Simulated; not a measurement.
The reference is Hf in the hcp (Mg type) structure (space group P6_3/mmc, No. 194; a = 3.204 Å, c = 5.073 Å; relaxed with 0.1 eV smearing). Axes: x lies along a and z along c of the hexagonal cell.

All numbers come from DFT with PBE, PAW potentials and a 420 eV plane-wave cutoff, no SOC.

Strains are applied to the cell and any free atomic positions relax.

One change was made to it. Results:

```json
[
 {"quantity": "shortest interatomic distance", "base": "3.139 Å", "after": "3.170 Å"},
 {"quantity": "energy relative to the base (free energy F)", "base": "0 meV/atom", "after": "+3.0 meV/atom"}
]
```

Question: Which of these changes matches the shifts?
(A) uniaxial strain ε_zz = +3.00 %
(B) uniaxial strain ε_zz = −1.00 %
(C) uniaxial strain ε_zz = +1.50 %

Answer: C, uniaxial strain ε_zz = +1.50 %. For comparison, the energy relative to the base in the other runs: uniaxial strain ε_zz = +3.00 % gives +12 meV/atom; uniaxial strain ε_zz = −1.00 % gives +1.4 meV/atom.

Whether these cells are dynamically stable was not tested. The final runs are not spin-polarised.
